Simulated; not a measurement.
Base system: MoSi2 (space group I4/mmm, No. 139; a = 3.1902 Å, c = 7.8206 Å).

Structures relaxed with PBEsol/PAW, scalar-relativistic without spin-orbit coupling.

Base:

Simulated powder pattern, Mo Kα, λ = 0.71073 Å (kinematic, ideal powder, no thermal factors, no anomalous dispersion; the 10 strongest lines at most, above 2 %, up to 2θ = 40°):

```
2θ (°)  I/Imax (%)    hkl
------  ----------  -----
10.43           28  (002)
13.82           55  (101)
18.13           69  (110)
20.28          100  (103)
20.95           23  (112)
25.75           25  (200)
27.84           16  (202)
29.33           13  (211)
32.99           46  (213)
36.71           16  (116)
```

One thing is altered: full substitution Mo → Os, then cell and atoms are relaxed.

After the change:

Simulated powder pattern, Mo Kα, λ = 0.71073 Å (kinematic, ideal powder, no thermal factors, no anomalous dispersion; the 10 strongest lines at most, above 2 %, up to 2θ = 40°):

```
2θ (°)  d (Å)  I/Imax (%)    hkl
------  -----  ----------  -----
10.91   3.738          44  (002)
13.66   2.989         100  (101)
17.73   2.306          62  (110)
20.68   1.980          83  (103)
20.87   1.962          36  (112)
25.18   1.630          24  (200)
27.51   1.494          17  (202)
28.33   1.452          14  (114)
28.75   1.431          29  (211)
32.80   1.259          44  (213)
```

The indices refer to each structure's own conventional cell; one index is shown for lines that coincide.

No phonon test of stability was made. As relaxed here, OsSi2 is a hypothetical phase, not in the database extracts checked. The final runs are not spin-polarised. OsSi2 has a high density of states at the Fermi level and may be magnetic at this level.
